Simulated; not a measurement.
A15 Cr3Si was calculated with PBE-D4 (plane waves, PAW).

Numerical settings: plane-wave cutoff 520 eV, 12×12×12 k mesh, Fermi–Dirac smearing 0.05 eV, no spin polarisation, scalar-relativistic PAW data made under PBE.

Cell (relaxed at this level):

```cif
data_Cr6Si2
_chemical_formula_sum 'Cr6 Si2'
_space_group_name_H-M_alt 'P 1'
_space_group_IT_number 1
_cell_length_a 4.47430
_cell_length_b 4.47430
_cell_length_c 4.47430
_cell_angle_alpha 90.000
_cell_angle_beta 90.000
_cell_angle_gamma 90.000
loop_
_space_group_symop_operation_xyz
  'x, y, z'
loop_
_atom_site_label
_atom_site_type_symbol
_atom_site_fract_x
_atom_site_fract_y
_atom_site_fract_z
_atom_site_occupancy
Cr1 Cr 0.25000 0.00000 0.50000 1
Cr2 Cr 0.50000 0.25000 0.00000 1
Cr3 Cr 0.50000 0.75000 0.00000 1
Cr4 Cr 0.75000 0.00000 0.50000 1
Cr5 Cr 0.00000 0.50000 0.75000 1
Cr6 Cr 0.00000 0.50000 0.25000 1
Si1 Si 0.50000 0.50000 0.50000 1
Si2 Si 0.00000 0.00000 0.00000 1
```

**Question.** Predict the bulk modulus B0 and pressure derivative B′ of the bulk modulus.

**Answer.** 
- bulk modulus B0: 262 GPa
- pressure derivative B′ of the bulk modulus: 4.2

The run finds no gap.

Static lattice: no zero-point or thermal effects.

It cost roughly 2.8 core-minutes of CPU time.
